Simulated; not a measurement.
```xyz
10
Lattice="2.8551 0.0000 0.0000 -1.4275 2.4726 0.0000 0.0000 0.0000 23.5576" Properties=species:S:1:pos:R:3 pbc="T T T"
W      0.0000     0.0000     0.0357
W      0.0000     1.6484     2.4144
W      0.0000     3.2968     4.7621
W      0.0000     0.0000     7.0936
W      0.0000     1.6484     9.4230
W      0.0000     3.2968    11.7525
W      0.0000     0.0000    14.0840
W      0.0000     1.6484    16.4317
W      0.0000     3.2968    18.8104
W      0.0000     1.6484    21.2019
```

Method: PBE (plane waves to 420 eV, PAW). Scalar-relativistic, without spin–orbit coupling. Its k-point mesh 27×27×5, Fermi–Dirac width 0.1 eV.

Problem. This stack holds a planar fault. Which, and at what energy?

Solution. 1 × extrinsic fault in 3C of W (a hypothetical fcc parent, as tungsten's stable form is bcc; in-plane lattice held at that of the perfect fcc stack), layers hccccccchc; about 290 mJ/m² each.
